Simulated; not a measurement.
## A computed series for Fe: thickness series

The reference is Fe in the bcc (W type) structure (space group Im-3m, No. 229; a = 2.865 Å; ferromagnetic). Axes: x, y, z lie along the cube axes.

Free-standing slabs (1 atom(s) a layer) normal to [110] with 15 Å of vacuum; in-plane cell held at bulk.

Level of theory: r2SCAN (PAW; 500 eV plane waves; scalar-relativistic without spin-orbit coupling).

Notes on the quantities. layer's space group: with vacuum; excess energy per area of both faces: slab less bulk energy over the cell's area: twice a surface energy; uncertain by up to 0.2 J/m².

| case | thickness between the outermost nuclei | layer's space group | excess energy per area of both faces |
|---|---|---|---|
| 1 layer | – | Cmmm (No. 65) | – |
| 2 layers | 1.94 Å | Cmme (No. 67) | 5.05 J/m² |
| 3 layers | 4.00 Å | Cmmm (No. 65) | 5.1 J/m² |
| 4 layers | 5.99 Å | Cmme (No. 67) | 5.1 J/m² |
| 5 layers | 8.02 Å | Cmmm (No. 65) | 5.1 J/m² |
| 6 layers | 10.06 Å | Cmme (No. 67) | 5.1 J/m² |
| 7 layers | 12.08 Å | Cmmm (No. 65) | 5.0 J/m² |

Other magnetic orders, which the real material may have, were not ruled out. Slab and bulk use different k-meshes, which limits the precision of the excess energy. No phonon test of stability was made.
